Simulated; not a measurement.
Cubic perovskite RbCaF3 (cubic form, which distorts at low temperature)

Level of theory: HSE06 (plane waves, PAW).

Run with plane-wave cutoff 460 eV, 6×6×6 k mesh, Fermi–Dirac smearing 0.01 eV, scalar-relativistic PAW data made under PBE.

Cell (relaxed at this level):

CaRbF3 has the cubic space group Pm-3m (No. 221), the cubic perovskite structure, Pearson symbol cP5. Cell: a = b = c = 4.479 Å, α = β = γ = 90.00°. Rb on 1a has 12 F at 3.167 Å (cuboctahedral). Ca on 1b sees 6 F at 2.240 Å (octahedral). F on 3c is surrounded by 2 Ca at 2.240 Å and 4 Rb at 3.167 Å (octahedral). (Neighbours: up to the widest gap in distance over summed covalent radii, below 1.35, at either atom; cation-cation and far metal-metal contacts left out.)

| Quantity | Result |
|---|---|
| bulk modulus B0 | 50.7 GPa |
| band gap | 8.57 eV (on the SCF k mesh) |
| smallest direct gap on the k points sampled | 8.71 eV |
| pressure derivative B′ of the bulk modulus | 4.6 |

Note: the relaxation could not lower the start's symmetry, so the cell can be a saddle point above a distorted one.

Spin–orbit coupling is not included.

The computed numbers hold no vibrational or temperature effects.

The program is an electronic-structure code.
